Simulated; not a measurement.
Take Mg₂Sn (space group Fm-3m, No. 225; a = 6.746 Å) as the base.

Method: Kohn–Sham DFT with the PBEsol functional, run with PAW and 420 eV plane waves, no spin-orbit coupling.

Before the change:

PBEsol gives no gap (the bands overlap, though real Mg₂Sn is a narrow-gap semiconductor), so the gap character is absent, and the volume per atom comes out as 25.58 Å³.

It is then changed as follows: Ca takes the place of Mg on all its sites; the structure is relaxed again.

Tabulated Pauling electronegativity and covalent radius: Mg 1.31, 1.41 Å; Ca 1.00, 1.76 Å.

Q: What does the calculation give for the gap character after the change?

A: The gap character goes from absent to indirect, from a point on the Γ–K line near K → X.

Q: Predict the new volume per atom.

A: The volume per atom rises by 9.16 Å³ (25.58 Å³ → 34.74 Å³).

Stability against distortions was not tested. For Ca2Sn in this form, whether it has been made was not checked.
